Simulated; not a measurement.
Consider HgS in the zinc blende structure (space group F-43m, No. 216; a = 5.9918 Å). Axes: x, y, z lie along the cube axes.

All numbers come from plane-wave PAW DFT at the PBE level (unnamed code 420 eV), scalar-relativistic without spin-orbit coupling.

Strains are applied to the cell and any free atomic positions relax; under biaxial strain the out-of-plane vector relaxes too.

One change was made to it. Results:

```tsv
quantity	base	after
shortest interatomic distance	2.595 Å	2.564 Å
pressure (mean of the normal stresses, compression positive)	0.0 GPa	1.9 GPa
band gap	zero	zero
```

### Question
Name the change that was made.
A. isotropic strain +4.39 %
B. isotropic strain +5.35 %
C. biaxial strain −3.57 %, plane normal [110], relaxed out of plane
D. biaxial strain −0.32 %, plane normal [001], relaxed out of plane
E. biaxial strain −2.12 %, plane normal [111], relaxed out of plane

### Answer
C, biaxial strain −3.57 %, plane normal [110], relaxed out of plane. For comparison, the pressure in the other runs: biaxial strain −2.12 %, plane normal [111], relaxed out of plane gives 1.2 GPa; isotropic strain +4.39 % gives -4.7 GPa; biaxial strain −0.32 %, plane normal [001], relaxed out of plane gives 0.1 GPa; isotropic strain +5.35 % gives -5.3 GPa.

The mesh was chosen for an insulator and is coarse for the gapless case. With Hg present, leaving out spin-orbit coupling can change the band edges. Stability against distortions was not tested. All final runs are without spin polarisation. Gaps under 0.05 eV, about the width of the smearing, are given as zero. The zero or small gap of HgS can change with the level of theory.
